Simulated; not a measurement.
Band offset of ZnS/ZnSe (001) on ZnSe by the potential line-up, from a (001) superlattice of 6 double layers of ZnS and 6 of ZnSe (both in the zinc blende type), in-plane lattice that of ZnSe strained by +1 %; the cell holds Zn12S6Se6. Offsets are the edge of ZnSe less that of ZnS.

Methods: PBE (plane waves to 420 eV, PAW); r2SCAN (plane waves to 500 eV, PAW); HSE06 (plane waves to 420 eV, PAW); HSE06 with spin-orbit coupling (plane waves to 420 eV, PAW). Geometries and values that name no level are of the first. Values not marked SOC have no spin–orbit coupling; PBE gaps are too small against experiment. Its k-point mesh 6×6×1, Fermi–Dirac width 0.01 eV. HSE06 ran on meshes of its own (4×4×1, 5×5×4, 4×4×3); its edges and gaps are taken over the mesh and over extra points off it, mostly where PBE has its edges.

| quantity (eV) | ZnS | ZnSe |
|---|---|---|
| valence edge over the bulk's mean potential (HSE06) | 1.315 | 0.720 |
| conduction edge over the same (HSE06) | 4.027 | 2.884 |

In the superlattice the mean electrostatic potential energy in ZnSe lies +0.902 eV against that in ZnS (PBE).

**Question.** Work out the offsets and the type of alignment.

**Answer.** Valence: 0.720 − (1.315) + (+0.902) = +0.31 eV. Conduction: 2.884 − (4.027) + (+0.902) = -0.24 eV. The junction is type I (straddling).
